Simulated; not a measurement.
We look at the energy change from cell B to cell A (4 Li taken out, 1 Li replaced by Nb). Reaction: cell B + Nb (bcc) → cell A + 5 Li (bcc). The sign is products less reactants.

Cell A: a cell of composition Li19Nb25O72, 4.56 g/cm³, strained in plane, with a, b and their angle held at those of LiNbO3 (R3c); spin state with PBE: run without spin, k-point mesh 3×3×2.
```
CELL_PARAMETERS angstrom
     10.37969     0.00000     0.00506
     -5.18985     8.98908    -0.00421
      0.00684    -0.00261    14.07890
ATOMIC_POSITIONS crystal
  Li 0.33297 0.16788 0.05443
  Li 0.99791 0.99922 0.22072
  Li 0.16485 0.33519 0.38959
  Li 0.99928 0.99143 0.71893
  Nb 0.98854 0.99686 0.00249
  Nb 0.17248 0.33230 0.16904
  Nb 0.33132 0.16400 0.33394
  Nb 0.00579 0.99726 0.49668
  Nb 0.15064 0.32837 0.66816
  Nb 0.31284 0.15764 0.84026
  O  0.18765 0.49546 0.27276
  O  0.30999 0.31407 0.26855
  O  0.00381 0.19040 0.26963
  O  0.02015 0.35783 0.10615
  O  0.14370 0.16300 0.10352
  O  0.33847 0.48198 0.10484
  O  0.02078 0.16808 0.59767
  O  0.14264 0.48085 0.60396
  O  0.34365 0.37676 0.61311
  O  0.34901 0.01787 0.42978
  O  0.48445 0.33324 0.43028
  O  0.16929 0.14890 0.43172
  O  0.36403 0.32739 0.93823
  O  0.46586 0.13742 0.93642
  O  0.16743 0.02460 0.93581
  O  0.18161 0.18522 0.76584
  O  0.33083 0.50314 0.76979
  O  0.00016 0.31587 0.76644
  Li 0.33748 0.67001 0.05686
  Li 0.00106 0.49852 0.22404
  Li 0.16630 0.83043 0.38022
  Li 0.33441 0.66651 0.55394
  Li 0.00722 0.50881 0.71453
  Li 0.16761 0.83584 0.88817
  Nb 0.00672 0.49176 0.00629
  Nb 0.16495 0.83272 0.16571
  Nb 0.33355 0.66758 0.33527
  Nb 0.99637 0.50486 0.49843
  Nb 0.16369 0.83340 0.66664
  Nb 0.33714 0.68362 0.84363
  O  0.18624 0.99630 0.26712
  O  0.30963 0.81232 0.27044
  O  0.00468 0.69025 0.26907
  O  0.01747 0.85300 0.10179
  O  0.14510 0.66186 0.10431
  O  0.33677 0.98047 0.10400
  O  0.02866 0.65742 0.60594
  O  0.12841 0.96987 0.60423
  O  0.33862 0.86040 0.60518
  O  0.35345 0.52200 0.44024
  O  0.47363 0.82654 0.44026
  O  0.16967 0.64741 0.43568
  O  0.35290 0.82929 0.93846
  O  0.47661 0.64786 0.93887
  O  0.17430 0.53174 0.93924
  O  0.18796 0.68965 0.77288
  O  0.30879 0.99866 0.77202
  O  0.00254 0.81021 0.77350
  Li 0.83407 0.16568 0.05738
  Li 0.49961 0.00036 0.22141
  Li 0.66815 0.32994 0.38153
  Li 0.83321 0.16557 0.54170
  Li 0.49082 0.99658 0.71916
  Nb 0.50680 0.01269 0.00345
  Nb 0.66799 0.33714 0.16816
  Nb 0.83447 0.16577 0.33460
  Nb 0.49204 0.00047 0.49886
  Nb 0.66884 0.32006 0.67010
  Nb 0.83544 0.17475 0.83851
  O  0.68813 0.49637 0.26819
  O  0.80799 0.31144 0.27038
  O  0.50252 0.18982 0.26891
  O  0.51976 0.35766 0.10519
  O  0.64333 0.16164 0.10348
  O  0.83781 0.48011 0.10393
  O  0.52545 0.15732 0.60533
  O  0.62349 0.46912 0.61194
  O  0.83439 0.35585 0.60053
  O  0.85440 0.02354 0.43697
  O  0.97390 0.32969 0.43789
  O  0.66688 0.14404 0.43659
  O  0.86272 0.32503 0.93885
  O  0.96299 0.13673 0.93769
  O  0.66834 0.02427 0.93551
  O  0.68383 0.18739 0.76873
  O  0.81453 0.49657 0.76644
  O  0.49680 0.32904 0.76761
  Li 0.83009 0.66209 0.05714
  Li 0.50274 0.50112 0.22004
  Li 0.66689 0.83690 0.38948
  Nb 0.49987 0.50252 0.71553
  Li 0.66852 0.83611 0.88923
  Nb 0.50074 0.49966 0.00129
  Nb 0.66279 0.83072 0.16955
  Nb 0.83487 0.66845 0.33420
  Nb 0.50541 0.49734 0.49427
  Nb 0.68172 0.85424 0.66958
  Nb 0.84558 0.65342 0.84299
  O  0.68584 0.99481 0.27160
  O  0.81113 0.81399 0.26983
  O  0.50512 0.69078 0.27174
  O  0.51950 0.85588 0.10517
  O  0.64284 0.66180 0.10713
  O  0.83833 0.98024 0.10507
  O  0.52631 0.66110 0.61338
  O  0.64455 0.98220 0.60144
  O  0.84236 0.87265 0.60514
  O  0.85052 0.51967 0.43140
  O  0.98298 0.83280 0.42956
  O  0.66830 0.64949 0.43271
  O  0.85281 0.83040 0.93462
  O  0.97668 0.64402 0.93772
  O  0.67644 0.53800 0.94009
  O  0.67271 0.67204 0.77007
  O  0.80886 0.99488 0.77390
  O  0.50475 0.81652 0.77342
```

Cell B: a cell of composition Li24Nb24O72, 4.51 g/cm³, the LiNbO3 host without defects, with a, b and their angle held at those of LiNbO3 (R3c); spin state with PBE: run without spin, k-point mesh 3×3×2.
```yaml
crystal:
  lattice:
    - [10.37969, 0.00000, 0.00000]
    - [-5.18985, 8.98908, 0.00000]
    - [0.00000, 0.00000, 14.01183]
  atoms:
    - { symbol: Li, position: [0.33333, 0.16667, 0.05250] }
    - { symbol: Li, position: [0.00000, 0.00000, 0.21917] }
    - { symbol: Li, position: [0.16667, 0.33333, 0.38584] }
    - { symbol: Li, position: [0.33333, 0.16667, 0.55250] }
    - { symbol: Li, position: [0.00000, 0.00000, 0.71917] }
    - { symbol: Li, position: [0.16667, 0.33333, 0.88584] }
    - { symbol: Nb, position: [0.00000, 0.00000, 0.00046] }
    - { symbol: Nb, position: [0.16667, 0.33333, 0.16713] }
    - { symbol: Nb, position: [0.33333, 0.16667, 0.33379] }
    - { symbol: Nb, position: [0.00000, 0.00000, 0.50046] }
    - { symbol: Nb, position: [0.16667, 0.33333, 0.66713] }
    - { symbol: Nb, position: [0.33333, 0.16667, 0.83379] }
    - { symbol: O, position: [0.18595, 0.49554, 0.27109] }
    - { symbol: O, position: [0.30960, 0.31405, 0.27109] }
    - { symbol: O, position: [0.00446, 0.19040, 0.27109] }
    - { symbol: O, position: [0.01928, 0.35707, 0.10442] }
    - { symbol: O, position: [0.14293, 0.16221, 0.10442] }
    - { symbol: O, position: [0.33779, 0.48072, 0.10442] }
    - { symbol: O, position: [0.01928, 0.16221, 0.60442] }
    - { symbol: O, position: [0.14293, 0.48072, 0.60442] }
    - { symbol: O, position: [0.33779, 0.35707, 0.60442] }
    - { symbol: O, position: [0.35261, 0.02374, 0.43776] }
    - { symbol: O, position: [0.47626, 0.32888, 0.43776] }
    - { symbol: O, position: [0.17112, 0.14739, 0.43776] }
    - { symbol: O, position: [0.35261, 0.32888, 0.93776] }
    - { symbol: O, position: [0.47626, 0.14739, 0.93776] }
    - { symbol: O, position: [0.17112, 0.02374, 0.93776] }
    - { symbol: O, position: [0.18595, 0.19040, 0.77109] }
    - { symbol: O, position: [0.30960, 0.49554, 0.77109] }
    - { symbol: O, position: [0.00446, 0.31405, 0.77109] }
    - { symbol: Li, position: [0.33333, 0.66667, 0.05250] }
    - { symbol: Li, position: [0.00000, 0.50000, 0.21917] }
    - { symbol: Li, position: [0.16667, 0.83333, 0.38584] }
    - { symbol: Li, position: [0.33333, 0.66667, 0.55250] }
    - { symbol: Li, position: [0.00000, 0.50000, 0.71917] }
    - { symbol: Li, position: [0.16667, 0.83333, 0.88584] }
    - { symbol: Nb, position: [0.00000, 0.50000, 0.00046] }
    - { symbol: Nb, position: [0.16667, 0.83333, 0.16713] }
    - { symbol: Nb, position: [0.33333, 0.66667, 0.33379] }
    - { symbol: Nb, position: [0.00000, 0.50000, 0.50046] }
    - { symbol: Nb, position: [0.16667, 0.83333, 0.66713] }
    - { symbol: Nb, position: [0.33333, 0.66667, 0.83379] }
    - { symbol: O, position: [0.18595, 0.99554, 0.27109] }
    - { symbol: O, position: [0.30960, 0.81405, 0.27109] }
    - { symbol: O, position: [0.00446, 0.69040, 0.27109] }
    - { symbol: O, position: [0.01928, 0.85707, 0.10442] }
    - { symbol: O, position: [0.14293, 0.66221, 0.10442] }
    - { symbol: O, position: [0.33779, 0.98072, 0.10442] }
    - { symbol: O, position: [0.01928, 0.66221, 0.60442] }
    - { symbol: O, position: [0.14293, 0.98072, 0.60442] }
    - { symbol: O, position: [0.33779, 0.85707, 0.60442] }
    - { symbol: O, position: [0.35261, 0.52374, 0.43776] }
    - { symbol: O, position: [0.47626, 0.82888, 0.43776] }
    - { symbol: O, position: [0.17112, 0.64739, 0.43776] }
    - { symbol: O, position: [0.35261, 0.82888, 0.93776] }
    - { symbol: O, position: [0.47626, 0.64739, 0.93776] }
    - { symbol: O, position: [0.17112, 0.52374, 0.93776] }
    - { symbol: O, position: [0.18595, 0.69040, 0.77109] }
    - { symbol: O, position: [0.30960, 0.99554, 0.77109] }
    - { symbol: O, position: [0.00446, 0.81405, 0.77109] }
    - { symbol: Li, position: [0.83333, 0.16667, 0.05250] }
    - { symbol: Li, position: [0.50000, 0.00000, 0.21917] }
    - { symbol: Li, position: [0.66667, 0.33333, 0.38584] }
    - { symbol: Li, position: [0.83333, 0.16667, 0.55250] }
    - { symbol: Li, position: [0.50000, 0.00000, 0.71917] }
    - { symbol: Li, position: [0.66667, 0.33333, 0.88584] }
    - { symbol: Nb, position: [0.50000, 0.00000, 0.00046] }
    - { symbol: Nb, position: [0.66667, 0.33333, 0.16713] }
    - { symbol: Nb, position: [0.83333, 0.16667, 0.33379] }
    - { symbol: Nb, position: [0.50000, 0.00000, 0.50046] }
    - { symbol: Nb, position: [0.66667, 0.33333, 0.66713] }
    - { symbol: Nb, position: [0.83333, 0.16667, 0.83379] }
    - { symbol: O, position: [0.68595, 0.49554, 0.27109] }
    - { symbol: O, position: [0.80960, 0.31405, 0.27109] }
    - { symbol: O, position: [0.50446, 0.19040, 0.27109] }
    - { symbol: O, position: [0.51928, 0.35707, 0.10442] }
    - { symbol: O, position: [0.64293, 0.16221, 0.10442] }
    - { symbol: O, position: [0.83779, 0.48072, 0.10442] }
    - { symbol: O, position: [0.51928, 0.16221, 0.60442] }
    - { symbol: O, position: [0.64293, 0.48072, 0.60442] }
    - { symbol: O, position: [0.83779, 0.35707, 0.60442] }
    - { symbol: O, position: [0.85261, 0.02374, 0.43776] }
    - { symbol: O, position: [0.97626, 0.32888, 0.43776] }
    - { symbol: O, position: [0.67112, 0.14739, 0.43776] }
    - { symbol: O, position: [0.85261, 0.32888, 0.93776] }
    - { symbol: O, position: [0.97626, 0.14739, 0.93776] }
    - { symbol: O, position: [0.67112, 0.02374, 0.93776] }
    - { symbol: O, position: [0.68595, 0.19040, 0.77109] }
    - { symbol: O, position: [0.80960, 0.49554, 0.77109] }
    - { symbol: O, position: [0.50446, 0.31405, 0.77109] }
    - { symbol: Li, position: [0.83333, 0.66667, 0.05250] }
    - { symbol: Li, position: [0.50000, 0.50000, 0.21917] }
    - { symbol: Li, position: [0.66667, 0.83333, 0.38584] }
    - { symbol: Li, position: [0.83333, 0.66667, 0.55250] }
    - { symbol: Li, position: [0.50000, 0.50000, 0.71917] }
    - { symbol: Li, position: [0.66667, 0.83333, 0.88584] }
    - { symbol: Nb, position: [0.50000, 0.50000, 0.00046] }
    - { symbol: Nb, position: [0.66667, 0.83333, 0.16713] }
    - { symbol: Nb, position: [0.83333, 0.66667, 0.33379] }
    - { symbol: Nb, position: [0.50000, 0.50000, 0.50046] }
    - { symbol: Nb, position: [0.66667, 0.83333, 0.66713] }
    - { symbol: Nb, position: [0.83333, 0.66667, 0.83379] }
    - { symbol: O, position: [0.68595, 0.99554, 0.27109] }
    - { symbol: O, position: [0.80960, 0.81405, 0.27109] }
    - { symbol: O, position: [0.50446, 0.69040, 0.27109] }
    - { symbol: O, position: [0.51928, 0.85707, 0.10442] }
    - { symbol: O, position: [0.64293, 0.66221, 0.10442] }
    - { symbol: O, position: [0.83779, 0.98072, 0.10442] }
    - { symbol: O, position: [0.51928, 0.66221, 0.60442] }
    - { symbol: O, position: [0.64293, 0.98072, 0.60442] }
    - { symbol: O, position: [0.83779, 0.85707, 0.60442] }
    - { symbol: O, position: [0.85261, 0.52374, 0.43776] }
    - { symbol: O, position: [0.97626, 0.82888, 0.43776] }
    - { symbol: O, position: [0.67112, 0.64739, 0.43776] }
    - { symbol: O, position: [0.85261, 0.82888, 0.93776] }
    - { symbol: O, position: [0.97626, 0.64739, 0.93776] }
    - { symbol: O, position: [0.67112, 0.52374, 0.93776] }
    - { symbol: O, position: [0.68595, 0.69040, 0.77109] }
    - { symbol: O, position: [0.80960, 0.99554, 0.77109] }
    - { symbol: O, position: [0.50446, 0.81405, 0.77109] }
```

Reference: Li (bcc, Im-3m), 1 atom in the cell, k-point mesh 24×24×24 on the run's own vectors. Conventional cell: a = 3.4393 Å, b = 3.4393 Å, c = 3.4393 Å, α = 90.00°, β = 90.00°, γ = 90.00°.

Reference: Nb (bcc, Im-3m), 1 atom in the cell; spin state with PBE: run without spin, k-point mesh 26×26×26 on the run's own vectors. Conventional cell: a = 3.3115 Å, b = 3.3115 Å, c = 3.3115 Å, α = 90.00°, β = 90.00°, γ = 90.00°.

Computed with an electronic-structure code (plane waves, PAW), the program's default PAW set, cutoff 420 eV, 500 eV for r2SCAN. The structures are at rest with PBE, within the held lattices; other levels are single points on them. HSE06 runs on coarser k-point meshes, mended by the PBE difference between the two meshes. Some cells are metallic or hold partly filled levels, where a hybrid on a coarse mesh is less sure. Neutral cells; Fermi-Dirac smearing of at most 0.10 eV in the solids, energies taken to zero width. The lattices are those relaxed with PBE or held as stated, so at other levels the solids can be strained, which adds to the spread. Larger cells are relaxed from a start prepared with the learned potential CHGNet, on a coarser mesh till forces fall under 0.03 eV/Å, which some starts already meet. A dispersion term (D3(BJ), or D4 for r2SCAN) was computed beside these levels and is taken off wherever the name lacks it. Static lattices, no vibrational contributions. Cells are local rest points, mostly with their start's symmetry. No Hubbard U is applied. Values are for these cell sizes. Cell B has symmetry R3c within 0.02 Å and got no random move, so less symmetric positions, which may lie lower, weren't tried.

Q: What value does r2SCAN give?

A: 10.64 eV, for cell B + Nb (bcc) → cell A + 5 Li (bcc).

Q: How does the value move with the functional?

A: 
```json
[
 {"Method": "PBE", "value (eV)": "9.82", "less r2SCAN": "-0.82"},
 {"Method": "HSE06", "value (eV)": "10.14", "less r2SCAN": "-0.50"}
]
```

The levels shown span 0.82 eV, from PBE (9.82) to r2SCAN (10.64).

The program is a quantum-chemistry and plane-wave code.
